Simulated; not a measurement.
# beta Ga2O3: the defect S on the O site (S_O)

Computed with PBE, PAW (plane waves to 420 eV). Cell: 120 sites, 1×3×2 repeats of a cell of 20 atoms; final energies on a 2×2×2 shifted mesh. Site at the start: the O(1) site. Charged cells carry a point-charge image correction with potential alignment at far atoms. Dielectric constants: PBE linear response of the host. Host gap at this level: 2.01 eV. These values are not converged in cell size to better than tenths of an eV. The semilocal functional narrows the gap, so deep levels can fall outside it. Spin–orbit coupling is left out. Each state is the lowest found from its start.

Formation energies E_f are given with the Fermi level at the valence-band maximum. Chemical conditions: Ga-rich (Δμ(O) = -3.04 eV, Δμ(S) = -1.33 eV, bounded by GaS (P6_3/mmc); only phases computed here count, gases as isolated molecules at 0 K). Reference phases: O: O2 molecule in a box, S: S8 molecule in a box.

Charges with a result: +1, 0, −1. Others weren't obtained, and one of them could lie lower, also by skipping a charge.

| charge | moment (μB) | point group | largest move off a lattice site (Å) | image correction with alignment (eV) | E_f, Ga-rich (eV) |
|---|---|---|---|---|---|
| +1 | 1.0 | Cs | 0.34 | 0.24 | 1.48 |
| 0 | not spin-polarised | Cs | 0.33 | 0.00 | 2.19 |
| −1* | quenched | Cs | 0.33 | – | – |

* At this level the carrier isn't localised at the defect: at charge −1 electrons occupy the conduction band. Such a state is shallow or no state of the defect, and this cell gives it no level.

Point groups are those of the whole cell at tolerances of 0.03 and 0.1 Å ("near" where only the looser one holds); none is given for unsettled states.

Starting moments that weren't kept: charge −1 began with 1 μB and ended with 0.0.

Not the lowest form: the same atoms on another site or from another start ended lower, by 0.34 eV at charge +1; by 0.87 eV at charge 0. The levels below are those of this configuration alone.

Transition levels above the valence-band maximum: ε(+1/0) = 0.71 eV.

Flagged in the runs: a host whose relaxation on this sampling wasn't shown to rest.
